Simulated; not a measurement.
**What In on a Ti site, symmetric start does to BaTiO3**

The parent structure is a 10-atom supercell of BaTiO$_{3}$ (space group P4mm, No. 99; a = 3.9728 Å, c = 4.1123 Å) at its relaxed geometry.

One thing is altered: one Ti atom is replaced by In, atoms relaxed at fixed cell.

The values are results of r2SCAN, scalar-relativistic without spin-orbit coupling, earlier PAW set, not measurements. Settings: 6×6×6 k-points, 0.01 eV Fermi–Dirac smearing.

The energy gained by relaxation is 1.47 eV. The distance from the defect site to the one oxygen that was nearest before relaxation goes up by 0.33 Å to 2.15 Å. In ends with four oxygens at 2.07 Å and two at 2.15 Å.

Other magnetic orders, which the real material may have, were not ruled out. The cell is small, so the values are those of an ordered compound at a high defect concentration; dilute-limit values will differ. The mesh was chosen for an insulator and is coarse for the gapless case. The defect started on the symmetric site, and the cell relaxed from the polar I4mm to the centrosymmetric I4/mmm, so it may sit on a saddle. No Hubbard U is applied, and correlation can decide whether such a compound is a metal. Spin-polarised in the final run: In on a Ti site; the other runs are not. The defect cell is spin-polarised and ends with 1.0 μB.
